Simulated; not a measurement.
Starting structure for SiH3 on the 1x1 (101) surface of anatase TiO2 (cut with top plane O), one in a 2x1 cell, started at the site 'hollow O-O-O over O at depth 4.4 Å'.

Host crystal: anatase TiO2, with a band gap (PBE, scalar-relativistic without spin-orbit coupling).

```yaml
crystal:
  lattice:
    - [7.59752, 0.00000, 0.00000]
    - [1.89938, 5.20899, 0.00000]
    - [0.00000, 0.00000, 28.50000]
  atoms:
    - { symbol: O, position: [0.14089, 0.43645, 0.33526] }
    - { symbol: O, position: [0.64089, 0.43645, 0.33526] }
    - { symbol: Ti, position: [0.06428, 0.74287, 0.36727] }
    - { symbol: Ti, position: [0.56428, 0.74287, 0.36727] }
    - { symbol: O, position: [0.28898, 0.84409, 0.35911] }
    - { symbol: O, position: [0.78898, 0.84409, 0.35911] }
    - { symbol: O, position: [0.46828, 0.12690, 0.38395] }
    - { symbol: O, position: [0.96828, 0.12690, 0.38395] }
    - { symbol: Ti, position: [0.19890, 0.20438, 0.38398] }
    - { symbol: Ti, position: [0.69890, 0.20438, 0.38398] }
    - { symbol: O, position: [0.11103, 0.55589, 0.41952] }
    - { symbol: O, position: [0.61103, 0.55589, 0.41952] }
    - { symbol: O, position: [0.21927, 0.12291, 0.45736] }
    - { symbol: O, position: [0.71927, 0.12291, 0.45736] }
    - { symbol: Ti, position: [0.13521, 0.45918, 0.48977] }
    - { symbol: Ti, position: [0.63521, 0.45918, 0.48977] }
    - { symbol: O, position: [0.36508, 0.53967, 0.49123] }
    - { symbol: O, position: [0.86508, 0.53967, 0.49123] }
    - { symbol: O, position: [0.04246, 0.83018, 0.50877] }
    - { symbol: O, position: [0.54246, 0.83018, 0.50877] }
    - { symbol: Ti, position: [0.27233, 0.91067, 0.51023] }
    - { symbol: Ti, position: [0.77233, 0.91067, 0.51023] }
    - { symbol: O, position: [0.18826, 0.24694, 0.54264] }
    - { symbol: O, position: [0.68826, 0.24694, 0.54264] }
    - { symbol: O, position: [0.29651, 0.81396, 0.58048] }
    - { symbol: O, position: [0.79651, 0.81396, 0.58048] }
    - { symbol: Ti, position: [0.20863, 0.16547, 0.61602] }
    - { symbol: Ti, position: [0.70863, 0.16547, 0.61602] }
    - { symbol: O, position: [0.43926, 0.24295, 0.61605] }
    - { symbol: O, position: [0.93926, 0.24295, 0.61605] }
    - { symbol: O, position: [0.11856, 0.52576, 0.64089] }
    - { symbol: O, position: [0.61856, 0.52576, 0.64089] }
    - { symbol: Ti, position: [0.34325, 0.62698, 0.63273] }
    - { symbol: Ti, position: [0.84325, 0.62698, 0.63273] }
    - { symbol: O, position: [0.26665, 0.93341, 0.66474] }
    - { symbol: O, position: [0.76665, 0.93341, 0.66474] }
    - { symbol: Si, position: [0.02683, 0.89267, 0.69211] }
    - { symbol: H, position: [0.21110, 0.89267, 0.70966] }
    - { symbol: H, position: [0.87651, 0.12542, 0.70966] }
    - { symbol: H, position: [0.99289, 0.65991, 0.70966] }
```

Calculation: PBE (plane waves to 420 eV, PAW).

Set-up: 40 atoms, 9.4 Å thick at the start under the adsorbate (thin: gaps and levels are the slab's own); mesh 3x4x1; 0.01 eV smearing; dipole correction on; 14 atoms held, the rest relaxed; no symmetry held; spin-polarised, no spin-orbit, no U, no dispersion correction. Held atoms (counted from 1): 1, 2, 3, 4, 5, 6, 7, 8, 9, 10, 11, 12, 13, 14.

Question: Which atoms move most when this structure relaxes, how far, and what energy is gained?

Answer: the energy falls by 5.61 eV. The run ends with a moment of 0.4 μB a cell, a value that depends on the mesh. At the end it is bonded to O. In PBE it is, or lies within 0.03 eV of, the lowest of the starts that converged. Moves over a fifth of the largest (Å, atoms counted from 1):

| atom | Δx | Δy | Δz |
|---|---|---|---|
| H40 | 2.64 | 0.66 | 1.32 |
| H38 | 1.72 | 1.51 | 0.70 |
| Si37 | 1.91 | 0.66 | 0.95 |
| H39 | 1.38 | 0.25 | 0.73 |

Path of the relaxation:

```tsv
step	E − E_final (eV)	largest force component (eV/Å)
1	5.609	3.689
5	1.792	1.079
9	0.524	1.337
13	0.043	0.124
18	0.011	0.127
22	0.004	0.073
26	0.001	0.081
30	0.000	0.014
```
